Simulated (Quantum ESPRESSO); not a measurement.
Worked example: self-consistent single point of ZnWO4 (P2/c, 12 atoms in the cell) in Quantum ESPRESSO

Method of the run: LDA (PW92), PseudoDojo standard norm-conserving (LDA) pseudopotentials (plane waves; Quantum ESPRESSO 7.5).

The input file:

```fortran
&CONTROL
   calculation = 'scf'
   prefix = 'ZnWO4'
   outdir = './work'
   pseudo_dir = './'
   tprnfor = .true.
   tstress = .true.
/
&SYSTEM
   ibrav = -12
   celldm(1) = 8.8377199616
   celldm(2) = 1.225155664654
   celldm(3) = 1.055536845037
   celldm(5) = -0.010229212733
   nat = 12
   ntyp = 3
   ecutwfc = 85
   occupations = 'smearing'
   smearing = 'gauss'
   degauss = 0.0036749
/
&ELECTRONS
   conv_thr = 1.0d-10
/
ATOMIC_SPECIES
Zn    65.3800  Zn.upf
W    183.8400  W.upf
O     15.9990  O.upf
ATOMIC_POSITIONS {crystal}
Zn    0.5000000000    0.6763600000    0.7500000000
Zn    0.5000000000    0.3236400000    0.2500000000
W     0.0000000000    0.1811300000    0.7500000000
W     0.0000000000    0.8188700000    0.2500000000
O     0.7826900000    0.1064300000    0.0649200000
O     0.2173100000    0.8935700000    0.9350800000
O     0.2173100000    0.1064300000    0.4350800000
O     0.7826900000    0.8935700000    0.5649200000
O     0.7430700000    0.3761100000    0.5973400000
O     0.2569300000    0.6238900000    0.4026600000
O     0.2569300000    0.3761100000    0.9026600000
O     0.7430700000    0.6238900000    0.0973400000
K_POINTS {automatic}
3 3 3  0 0 0
```

Log, with long lists cut:

```
     G-vector sticks info
     --------------------
     sticks:   dense  smooth     PW     G-vecs:    dense   smooth      PW
     Sum        2577    2577    707                94461    94461   13355

     bravais-lattice index     =          -12
     lattice parameter (alat)  =       8.8377  a.u.
     unit-cell volume          =     892.6119 (a.u.)^3
     number of atoms/cell      =           12
     number of atomic types    =            3
     number of electrons       =       116.00
     number of Kohn-Sham states=           70
     kinetic-energy cutoff     =      85.0000  Ry
     charge density cutoff     =     340.0000  Ry
     scf convergence threshold =      1.0E-10
     mixing beta               =       0.7000
     number of iterations used =            8  plain     mixing
     Exchange-correlation= SLA  PW   NOGX NOGC
                           (   1   4   0   0   0   0   0)

     crystal axes: (cart. coord. in units of alat)
               a(1) = (   1.000000   0.000000   0.000000 )
               a(2) = (   0.000000   1.225156   0.000000 )
               a(3) = (  -0.010797   0.000000   1.055482 )

     reciprocal axes: (cart. coord. in units 2 pi/alat)
               b(1) = (  1.000000 -0.000000  0.010230 )
               b(2) = (  0.000000  0.816223 -0.000000 )
               b(3) = (  0.000000  0.000000  0.947435 )

     ./Zn.upf
     Pseudo is Norm-conserving + core correction, Zval = 20.0
     Using radial grid of 1296 points,  6 beta functions with:

     ./W.upf
     Pseudo is Norm-conserving + core correction, Zval = 14.0
     Using radial grid of 1380 points,  8 beta functions with:

     ./O.upf
     Pseudo is Norm-conserving + core correction, Zval =  6.0
     Using radial grid of  926 points,  5 beta functions with:

     atomic species   valence    mass     pseudopotential
     Zn               20.00    65.38000     Zn( 1.00)
     W                14.00   183.84000     W ( 1.00)
     O                 6.00    15.99900     O ( 1.00)

      4 Sym. Ops., with inversion, found ( 2 have fractional translation)

   Cartesian axes

     site n.     atom                  positions (alat units)
         1        Zn     tau(   1) = (   0.4919020   0.8286463   0.7916112  )
         2        Zn     tau(   2) = (   0.4973007   0.3965094   0.2638704  )
         3        W      tau(   3) = (  -0.0080980   0.2219124   0.7916112  )
         4        W      tau(   4) = (  -0.0026993   1.0032432   0.2638704  )
         5        O      tau(   5) = (   0.7819890   0.1303933   0.0685219  )
         6        O      tau(   6) = (   0.2072137   1.0947623   0.9869598  )
         7        O      tau(   7) = (   0.2126123   0.1303933   0.4592189  )
         8        O      tau(   8) = (   0.7765904   1.0947623   0.5962627  )
         9        O      tau(   9) = (   0.7366203   0.4607933   0.6304814  )
        10        O      tau(  10) = (   0.2525824   0.7643624   0.4250002  )
        11        O      tau(  11) = (   0.2471837   0.4607933   0.9527410  )
        12        O      tau(  12) = (   0.7420190   0.7643624   0.1027406  )

     number of k points=    10  Gaussian smearing, width (Ry)=  0.0037
                       cart. coord. in units 2pi/alat
        k(    1) = (   0.0000000   0.0000000   0.0000000), wk =   0.0740741
        k(    2) = (   0.0000000   0.0000000   0.3158116), wk =   0.1481481
        k(    3) = (   0.0000000   0.2720743   0.0000000), wk =   0.1481481
        k(    4) = (   0.0000000   0.2720743   0.3158116), wk =   0.2962963
        k(    5) = (   0.3333333   0.0000000   0.0034099), wk =   0.1481481
        k(    6) = (   0.3333333   0.0000000   0.3192215), wk =   0.1481481
        k(    7) = (   0.3333333   0.0000000  -0.3124017), wk =   0.1481481
        k(    8) = (   0.3333333   0.2720743   0.0034099), wk =   0.2962963
        k(    9) = (   0.3333333   0.2720743   0.3192215), wk =   0.2962963
        k(   10) = (   0.3333333   0.2720743  -0.3124017), wk =   0.2962963

     Dense  grid:    94461 G-vectors     FFT dimensions: (  54,  64,  60)

     Initial potential from superposition of free atoms

     starting charge     115.9989, renormalised to     116.0000

     Self-consistent Calculation

     iteration #  1     ecut=    85.00 Ry     beta= 0.70
     Davidson diagonalization with overlap
     ethr =  1.00E-02,  avg # of iterations =  3.3

     total energy              =   -1401.77811985 Ry
     estimated scf accuracy    <       4.11692609 Ry

     iteration #  2     ecut=    85.00 Ry     beta= 0.70
     Davidson diagonalization with overlap
     ethr =  3.55E-03,  avg # of iterations =  2.1

     total energy              =   -1400.01069081 Ry
     estimated scf accuracy    <      21.63507189 Ry

     iteration #  3     ecut=    85.00 Ry     beta= 0.70
     Davidson diagonalization with overlap
     ethr =  3.55E-03,  avg # of iterations =  2.2

     total energy              =   -1403.84369787 Ry
     estimated scf accuracy    <       1.42466732 Ry

   [... 7 blocks of this kind left out ...]

     iteration # 11     ecut=    85.00 Ry     beta= 0.70
     Davidson diagonalization with overlap
     ethr =  3.47E-11,  avg # of iterations =  2.4

     total energy              =   -1403.99721653 Ry
     estimated scf accuracy    <          6.4E-10 Ry

     iteration # 12     ecut=    85.00 Ry     beta= 0.70
     Davidson diagonalization with overlap
     ethr =  5.51E-13,  avg # of iterations =  4.0

     End of self-consistent calculation

          k = 0.0000 0.0000 0.0000 ( 11795 PWs)   bands (ev):

  -113.0547-113.0546 -67.6891 -67.6884 -67.6855 -67.6847 -67.6768 -67.6768
   -65.0226 -65.0148 -29.3844 -29.3479 -29.3206 -29.2531 -29.2530 -29.2062
    -8.8784  -7.5205  -7.3899  -7.2169  -7.1942  -7.1367  -6.8262  -6.6485
     2.8328   3.0884   3.3912   3.6077   3.8390   3.9778   4.0450   4.2044
     4.4248   4.8533   4.8677   5.0441   5.0477   5.2343   5.4146   5.5159
     5.5291   5.6037   6.2396   6.2881   6.3780   6.9054   6.9332   7.0905
     7.2127   7.4522   7.6873   7.9770   8.1218   8.3322   8.4416   8.8149
     8.8791   8.9078  12.4663  12.9280  12.9310  12.9395  13.6707  13.9181
    14.6164  16.3124  17.2616  17.5494  17.5576  18.4029

          k = 0.0000 0.0000 0.3158 ( 11792 PWs)   bands (ev):

  -113.0547-113.0546 -67.6889 -67.6886 -67.6853 -67.6848 -67.6768 -67.6768
   -65.0206 -65.0167 -29.3817 -29.3643 -29.3079 -29.2831 -29.2226 -29.2071
    -8.4945  -7.6778  -7.5274  -7.5082  -7.0656  -7.0164  -6.8696  -6.7185
     3.0080   3.0184   3.4498   3.6605   3.9131   4.0191   4.0268   4.0468
     4.4618   4.6979   4.8806   5.0001   5.0592   5.1802   5.3790   5.5351
     5.6568   5.9571   6.0625   6.1665   6.3896   6.7956   6.8673   7.1364
     7.1498   7.4508   7.7285   7.7340   8.2073   8.4855   8.5298   8.6950
     8.9608   9.1344  12.4928  12.6772  12.8435  12.8820  13.3426  13.5465
    15.6492  16.1623  16.7433  17.6712  18.2840  18.4283

   [... 8 blocks of this kind left out ...]

     the Fermi energy is    10.6794 ev

!    total energy              =   -1403.99721653 Ry
     estimated scf accuracy    <          9.7E-11 Ry
     smearing contrib. (-TS)   =      -0.00000000 Ry
     internal energy E=F+TS    =   -1403.99721653 Ry

     The total energy is F=E-TS. E is the sum of the following terms:
     one-electron contribution =    -785.26613777 Ry
     hartree contribution      =     444.30233212 Ry
     xc contribution           =    -220.03095645 Ry
     ewald contribution        =    -843.00245443 Ry

     convergence has been achieved in  12 iterations

     Forces acting on atoms (cartesian axes, Ry/au):

     atom    1 type  1   force =     0.00000000    0.00131900    0.00000000
     atom    2 type  1   force =     0.00000000   -0.00131900    0.00000000
     atom    3 type  2   force =     0.00000000    0.00285463    0.00000000
     atom    4 type  2   force =     0.00000000   -0.00285463    0.00000000
     atom    5 type  3   force =     0.01316237   -0.00044229   -0.00733179
     atom    6 type  3   force =    -0.01316237    0.00044229    0.00733179
     atom    7 type  3   force =    -0.01316237   -0.00044229    0.00733179
     atom    8 type  3   force =     0.01316237    0.00044229   -0.00733179
     atom    9 type  3   force =     0.00798713   -0.01228333    0.00575024
     atom   10 type  3   force =    -0.00798713    0.01228333   -0.00575024
     atom   11 type  3   force =    -0.00798713   -0.01228333   -0.00575024
     atom   12 type  3   force =     0.00798713    0.01228333    0.00575024

     Total force =     0.043812     Total SCF correction =     0.000023

          total   stress  (Ry/bohr**3)                   (kbar)     P=      -99.45
  -0.00067902   0.00000000   0.00000510          -99.89        0.00        0.75
   0.00000000  -0.00063724   0.00000000            0.00      -93.74        0.00
   0.00000510   0.00000000  -0.00071194            0.75        0.00     -104.73

   JOB DONE.
```

The run converged in 12 iterations.

The starting cell comes from a database of computed structures (which also holds hypothetical and non-ambient phases and stackings), without a prior relaxation at this level. With a pressure of about -10 GPa the cell is away from its equilibrium volume at this level.

Cost on one core of a shared machine: roughly 3 min.
